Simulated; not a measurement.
We consider antifluorite Na₂O, described by HSE06 (PAW).

Settings: plane-wave cutoff 460 eV, 8×8×8 k mesh, Fermi–Dirac smearing 0.01 eV, scalar-relativistic PAW data made under PBE.

Cell (measured lattice):

```yaml
crystal:
  lattice:
    - [0.00000, 2.77500, 2.77500]
    - [2.77500, 0.00000, 2.77500]
    - [2.77500, 2.77500, 0.00000]
  atoms:
    - { symbol: Na, position: [0.25000, 0.25000, 0.25000] }
    - { symbol: Na, position: [0.75000, 0.75000, 0.75000] }
    - { symbol: O, position: [0.00000, 0.00000, 0.00000] }
```

### Question
Give the computed band gap.

### Answer

- band gap = 3.37 eV (on the SCF k mesh)

Note: cell and atoms aren't relaxed at this level (pressure -1.1 GPa).

Computed values are for the static lattice.

Computing time: around 90 core-seconds (rough).

The program is a quantum-chemistry and plane-wave code.
